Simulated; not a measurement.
MgO under load (space group I4/mmm), r2SCAN, rigid bands run with an electronic-structure code. Condition of this run: uniaxial stress along [001] of 3 GPa (compression positive) (the target of the relaxation). Band gap 5.66 eV, N_c = 5.88e18 cm⁻³ and N_v = 2.19e20 cm⁻³ at 300 K, conductivity masses along z (a = (0.00, 2.11, 2.08) Å; b = (2.11, 0.00, 2.08) Å; c = (2.11, 2.11, 0.00) Å) of 0.381 mₑ (electrons) and 2.10 mₑ (holes). Take k_BT = 0.02585 eV.

Question: Find the intrinsic carrier density and the intrinsic Fermi level.

Answer: n_i = √(N_c N_v) exp(−E_g/2k_BT) = 3.59e19 × exp(−109.47) = 1.0e-28 cm⁻³. The level lies (k_BT/2) ln(N_v/N_c) = 47 meV from mid-gap (positive towards the conduction band). Each 0.1 eV added to the gap lowers n_i by a factor of 6.9.

Question: What thermal injection velocity √(2k_BT/πm) limits a ballistic channel along the direction named?

Answer: 8.72e6 cm/s for electrons and 3.71e6 cm/s for holes, a ratio of √(m_h/m_e) = 2.35, for dilute carriers.

Question: A film of it is 5 nm thick, with its normal along the direction named. Estimate the confinement energies in an infinite well.

Answer: ħ²π²/(2m t²) = 0.376 eV·nm²/(m/mₑ × t²) gives 39.5 meV for electrons and 7.16 meV for holes, so the gap would widen to about 5.71 eV. Finite barriers and nonparabolic bands lower this, and with several valleys or bands the heaviest mass along the normal sets the lowest level, not this average.

Rigid bands with the computed gap; masses take one relaxation time for all states. Spin-orbit coupling is left out. Geometry: cell and atoms relaxed with PBEsol.
